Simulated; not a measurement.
The parent structure is Ni in the fcc (Cu type) structure (space group Fm-3m, No. 225; ferromagnetic; relaxed with 0.1 eV smearing).

```yaml
crystal:
  lattice:
    - [0.00000, 1.76032, 1.76032]
    - [1.76032, 0.00000, 1.76032]
    - [1.76032, 1.76032, 0.00000]
  atoms:
    - { symbol: Ni, position: [0.00000, 0.00000, 0.00000] }
```

Cartesian axes are those of the cell as printed.

Method: PBE, without spin-orbit coupling.

Strains are applied to the cell and any free atomic positions relax; under biaxial strain the out-of-plane vector relaxes too; under stress the whole cell relaxes.

One change was made to it. Results:

```json
[
 {"quantity": "volume per atom", "base": "10.91 Å³", "after": "11.01 Å³"},
 {"quantity": "magnetic state", "base": "ferromagnetic", "after": "ferromagnetic"}
]
```

**Question.** Which change produced these results?
A. biaxial strain +2.61 %, plane normal [001], relaxed out of plane
B. tensor shear ε_xz = −0.16 %
C. uniaxial stress, 5 GPa tension along z
D. uniaxial stress, 2 GPa compression along z
E. tensor shear ε_xy = −0.93 %

**Answer.** C, uniaxial stress, 5 GPa tension along z. For comparison, the volume per atom in the other runs: tensor shear ε_xy = −0.93 % gives 10.91 Å³; tensor shear ε_xz = −0.16 % gives 10.91 Å³; uniaxial stress, 2 GPa compression along z gives 10.87 Å³; biaxial strain +2.61 %, plane normal [001], relaxed out of plane gives 11.13 Å³.

The magnetic state is the one reached from the starting moments; the real material's order can differ, and small cells can't hold many antiferromagnetic ones. Beyond what the load breaks, stability against distortions was not tested.
